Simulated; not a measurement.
The reference is Sr$_{2}$GaSbO$_{6}$ (space group Fm-3m, No. 225; a = 7.8723 Å; a cell from a computed database, its experimental status unchecked).

All numbers come from Kohn–Sham DFT with the PBEsol functional, run with PAW and 420 eV plane waves, spin-orbit coupling left out.

For the base:

| Item | Value |
|---|---|
| Band gap | 1.12 eV |

The change: the cell is scaled by 1.0097 in all directions, atoms relaxed at fixed cell.

Problem. Predict the new energy relative to the base and band gap.

Solution. The energy increases by 5.0 meV/atom; the band gap shrinks by 0.34 eV (1.12 eV → 0.78 eV).

Spin-orbit coupling, missing from the scalar runs, can matter with Sb. The cells carry an imposed strain or load. Stability against distortions was not tested.
